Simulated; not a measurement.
A structure of Re-slab on MoSe2 (a run towards one local minimum of the spacing) (MoSe2 trigonal-prismatic (1H); layers strained to one cell) off equilibrium:

```
CELL_PARAMETERS angstrom
      5.68508     0.00000     0.00000
     -2.84254     4.92342     0.00000
      0.00000     0.00000    30.91500
ATOMIC_POSITIONS crystal
  Se 0.33333 0.00000 0.29112
  Se 0.66667 0.66667 0.29112
  Se 0.00000 0.33333 0.29112
  Mo 0.33333 0.33333 0.34514
  Mo 0.66667 0.00000 0.34514
  Mo 0.00000 0.66667 0.34514
  Se 0.33333 0.00000 0.39916
  Se 0.66667 0.66667 0.39916
  Se 0.00000 0.33333 0.39916
  Re 0.00000 0.00000 0.49296
  Re 0.00000 0.50000 0.49296
  Re 0.50000 0.00000 0.49296
  Re 0.50000 0.50000 0.49296
  Re 0.83333 0.16667 0.56494
  Re 0.83333 0.66667 0.56494
  Re 0.33333 0.16667 0.56494
  Re 0.33333 0.66667 0.56494
  Re 0.00000 0.00000 0.63691
  Re 0.00000 0.50000 0.63691
  Re 0.50000 0.00000 0.63691
  Re 0.50000 0.50000 0.63691
  Re 0.83333 0.16667 0.70888
  Re 0.83333 0.66667 0.70888
  Re 0.33333 0.16667 0.70888
  Re 0.33333 0.66667 0.70888
```

Method: PBE+D3(BJ) (plane waves to 420 eV, PAW). No spin–orbit coupling; the runs are not spin-polarised. Its k-point mesh 9×9×1, Fermi–Dirac width 0.05 eV. A dipole correction is on.

Q: What forces act on the atoms (eV/Å, in the order given)?

A: 
```
atom      Fx      Fy      Fz
----  ------  ------  ------
Se1    0.011   0.001  -0.075
Se2   -0.005  -0.010  -0.075
Se3   -0.006   0.009  -0.075
Mo4    0.011   0.035  -0.072
Mo5   -0.036  -0.008  -0.072
Mo6    0.025  -0.027  -0.072
Se7    0.221  -0.023   0.742
Se8   -0.131  -0.180   0.742
Se9   -0.090   0.203   0.742
Re10   0.000   0.000   1.868
Re11   0.221  -0.390   1.293
Re12  -0.449   0.004   1.293
Re13   0.227   0.387   1.293
Re14  -0.012   0.032  -1.725
Re15  -0.022  -0.026  -1.725
Re16   0.034  -0.006  -1.725
Re17   0.000   0.000  -1.742
Re18   0.000   0.000   1.610
Re19  -0.022   0.014   1.630
Re20   0.023   0.012   1.630
Re21  -0.001  -0.026   1.630
Re22  -0.004  -0.006  -1.778
Re23   0.008  -0.001  -1.778
Re24  -0.003   0.007  -1.778
Re25   0.000   0.000  -1.781
```
